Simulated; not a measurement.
InCuS2, point defects

Start from a 24-atom supercell of InCuS₂ in the chalcopyrite structure (space group I-42d, No. 122; a = 5.4832 Å, c = 11.0438 Å) at its relaxed geometry.

One neutral defect a cell, atoms relaxed at fixed cell.

The values are results of PBEsol (PAW, without spin-orbit coupling), not measurements.

```csv
variant,largest displacement of a host atom from its site in the perfect cell,pressure
perfect supercell,–,0.0 GPa
Cu vacancy,0.08 Å,-0.9 GPa
S on a In site (antisite),…,…
"In vacancy, symmetric start",0.22 Å,-2.0 GPa
Tl on a In site,0.08 Å,0.6 GPa
```

Q: Complete the table.

A: 
- S on a In site (antisite), largest displacement of a host atom from its site in the perfect cell: 0.35 Å
- S on a In site (antisite), pressure: -0.4 GPa

The cell is small, so the values are those of an ordered compound at a high defect concentration; dilute-limit values will differ. A case with no gap was solved on a k-mesh chosen for an insulator, which is coarse for it. Defects with a symmetric start kept the site's symmetry and may sit on a saddle; the others started slightly shaken. The final runs are not spin-polarised.
